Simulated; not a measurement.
Start from WO$_{3}$ (space group Cmcm, No. 63; a = 5.454 Å, b = 5.474 Å, c = 7.460 Å; a cell from a computed database, its experimental status unchecked).

Levels (PAW): PBEsol (420 eV, spin-orbit coupling left out); HSE06 (420 eV, spin-orbit coupling left out).

The geometry is relaxed with PBEsol.

PBEsol band gap: 1.35 eV

With HSE06 at the same geometry, the band gap goes up by 1.24 eV, from 1.35 eV to 2.59 eV.

Single points use the geometry relaxed with PBEsol. The hybrid gap comes from the SCF mesh plus the semilocal run's edge points and a few special points and is an upper bound. With W present, leaving out spin-orbit coupling can change the band edges. Stability against distortions was not tested.
